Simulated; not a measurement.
Consider ZnSe in the zinc blende structure (space group F-43m, No. 216).

```
CELL_PARAMETERS angstrom
      0.00000     2.86650     2.86650
      2.86650     0.00000     2.86650
      2.86650     2.86650     0.00000
ATOMIC_POSITIONS crystal
  Se 0.75000 0.75000 0.75000
  Zn 0.00000 0.00000 0.00000
```

Cartesian axes are those of the cell as printed.

Computed with Kohn–Sham DFT with the PBE functional, run with PAW and 420 eV plane waves, no spin-orbit coupling.

Base values:

The band gap comes out as 1.15 eV and the pressure comes out as -0.01 GPa.

Now apply this change: the symmetric strain tensor [-0.0174 -0.0054 0.0046; -0.0054 -0.0059 -0.0063; 0.0046 -0.0063 0.0032]; the atoms relax in the strained cell.

Question: How does this affect the band gap and pressure?

Answer: The band gap increases by 0.02 eV to 1.17 eV; the pressure (mean of the normal stresses, compression positive) increases by 1.200 GPa (-0.01 GPa → 1.20 GPa).

Whether these cells are dynamically stable was not tested.
